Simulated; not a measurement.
**P: response to strain**

Base system: P in the black-P type structure (space group Cmce, No. 64; layered, stacked along the Cartesian y axis).

```
CELL_PARAMETERS angstrom
      1.65108    -5.34538     0.00000
      1.65108     5.34538     0.00000
      0.00000     0.00000     4.46666
ATOMIC_POSITIONS crystal
  P  0.40092 0.59908 0.58510
  P  0.59908 0.40092 0.41490
  P  0.90092 0.09908 0.91490
  P  0.09908 0.90092 0.08510
```

Cartesian axes are those of the cell as printed.

Strains are applied to the cell and any free atomic positions relax; under biaxial strain the out-of-plane vector relaxes too.

All numbers come from r2SCAN+rVV10, no SOC.

Notes on the quantities. pressure: mean of the normal stresses, compression positive.

```tsv
variant	pressure	volume per atom
base	0.0 GPa	19.71 Å³
biaxial strain −3.48 %, plane normal [001]	3.3 GPa	18.75 Å³
biaxial strain −2.64 %, plane normal [001]	2.4 GPa	18.99 Å³
biaxial strain −0.56 %, plane normal [001]	0.5 GPa	19.56 Å³
isotropic strain −1.65 %	2.4 GPa	18.75 Å³
isotropic strain +1.01 %	…	20.31 Å³
isotropic strain +1.08 %	-1.35 GPa	20.36 Å³
uniaxial strain ε_yy = −2.24 %	0.5 GPa	19.27 Å³
tensor shear ε_yz = +0.69 %	0.01 GPa	19.71 Å³
tensor shear ε_xy = −0.63 %	0.00 GPa	19.71 Å³
```

Task: Complete the table.

Result: 
- isotropic strain +1.01 %, pressure: -1.27 GPa

A case with no gap was solved on a k-mesh chosen for an insulator, which is coarse for it. No phonon test of stability was made.
